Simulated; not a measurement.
```xyz
6
Lattice="2.8556 0.0000 0.0000 -1.4278 2.4731 0.0000 0.0000 0.0000 14.1119" Properties=species:S:1:pos:R:3 pbc="T T T"
Al     0.0000     0.0000     0.0000
Al     0.0000     3.2974     2.3473
Al     0.0000     1.6487     4.6895
Al     0.0000     3.2974     7.0560
Al     0.0000     1.6487     9.4224
Al     0.0000     3.2974    11.7646
```

All values below come from PBE (plane waves to 420 eV, PAW). Spin–orbit coupling is left out. Its k-point mesh 27×27×8, Fermi–Dirac width 0.1 eV.

Question: Which polytype is this, and how does it compare with the cubic form?

Answer: Al 6H (hchhhc), stacking ACBCBC, hexagonality 67 %, space group P-6m2 (a stacking that need not occur in nature); +19 meV/atom against 3C, layer spacing over a = 0.8236 (ideal 0.8165).
